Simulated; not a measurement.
Consider the energy of the planar defects of cell A: its excess over the perfect crystal divided by two times its cross-section, so a mean of the two. Reaction: 48 Al (fcc) → cell A.

Cell A: a periodic cell of Al (fcc, Fm-3m) with two planar defects parallel to (311), composition Al48, 27.1 Å² in cross-section and 29.3 Å long, its in-plane vectors held at the host's; spin state with PBE: run without spin, k-point mesh 9×8×2.
```
Al
1.0
    5.71499     0.00000     0.00000
    4.28625     4.73862     0.00000
    0.00000     0.00000    29.27240
Al
48
Cartesian
  7.27754   4.41009   0.14664
  4.22540   1.85749   1.36243
  5.74125   4.01402   2.56912
  2.83971   1.43147   3.77389
  4.29011   3.58637   4.98505
  1.42185   1.00460   6.18953
  2.86439   3.15964   7.39844
  5.71113   0.57788   8.60292
  7.16153   2.73278   9.81409
  4.25999   0.15023  11.01885
  5.77584   2.30675  12.22555
  7.00995   4.49278  13.44134
  4.42004   4.41009   0.14664
  7.08290   1.85749   1.36243
  8.59875   4.01402   2.56912
  5.69721   1.43147   3.77389
  7.14760   3.58637   4.98505
  4.27935   1.00460   6.18953
  5.72189   3.15964   7.39844
  2.85363   0.57788   8.60292
  4.30403   2.73278   9.81409
  1.40249   0.15023  11.01885
  2.91834   2.30675  12.22555
  4.15245   4.49278  13.44134
  5.13441   2.04078  28.07753
  6.36853   4.22680  26.86175
  3.59813   1.64471  25.65505
  4.98284   3.80078  24.45028
  2.14699   1.21706  23.23912
  3.56497   3.37392  22.03464
  0.72127   0.79033  20.82573
  7.85425   2.94719  19.62125
  5.01840   0.36346  18.41009
  6.40311   2.51954  17.20532
  7.91896   4.67606  15.99862
  4.86683   2.12347  14.78284
  2.27692   2.04078  28.07753
  9.22602   4.22680  26.86175
  6.45562   1.64471  25.65505
  7.84033   3.80078  24.45028
  5.00448   1.21706  23.23912
  6.42247   3.37392  22.03464
  3.57877   0.79033  20.82573
  4.99676   2.94719  19.62125
  2.16091   0.36346  18.41009
  3.54562   2.51954  17.20532
  5.06146   4.67606  15.99862
  2.00933   2.12347  14.78284
```

Reference: Al (fcc, Fm-3m), 2 atoms in the cell, a perfect crystal on lattice vectors that match the other cells', k-point mesh 9×8×29 on the run's own vectors.

Computed with an electronic-structure code (plane waves, PAW), the program's default PAW set, cutoff 420 eV, 500 eV for r2SCAN. The structures are at rest with PBE, within the held lattices; other levels are single points on them. Neutral cells; Fermi-Dirac smearing of at most 0.10 eV in the solids, energies taken to zero width. The lattices are those relaxed with PBE, so at other levels the solids can be strained, which adds to the spread. Larger cells are relaxed from a start prepared with the learned potential CHGNet, on a coarser mesh till forces fall under 0.03 eV/Å, which some starts already meet. A dispersion term (D3(BJ), or D4 for r2SCAN) was computed beside these levels and is taken off wherever the name lacks it. No zero-point or thermal terms. Cells are local rest points, mostly with their start's symmetry. No correction for cell size. The meshes may leave some tens of mJ/m² unsettled. Cell A has symmetry P2₁/c and got no random move, so less symmetric positions, which may lie lower, weren't tried. Values are rounded to 10 mJ/m².

**Question.** What is the computed value (PBE)?

**Answer.** 190 mJ/m², for 48 Al (fcc) → cell A.

**Question.** How does the value move with the functional?

**Answer.** 
```csv
Level,value (mJ/m²),less PBE
r2SCAN,240,50
```

The levels span only 50 mJ/m², too little to tell them apart.

The program is a quantum-chemistry and plane-wave code.
